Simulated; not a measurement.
We consider LaBr3 (P6₃/m, No. 176), described by PBE (plane waves, PAW).

Run with plane-wave cutoff 500 eV, scalar-relativistic PAW data made under PBE.

Computed at the level's own relaxed cell.

Give the computed equilibrium volume per atom, lattice parameter a and c axis length.


- equilibrium volume per atom: 32.32 Å³/atom
- lattice parameter a: 8.144 Å
- c axis length: 4.502 Å

Spin–orbit coupling is not included.

The computed numbers hold no vibrational or temperature effects.

Computing time: around 90 core-seconds (rough).
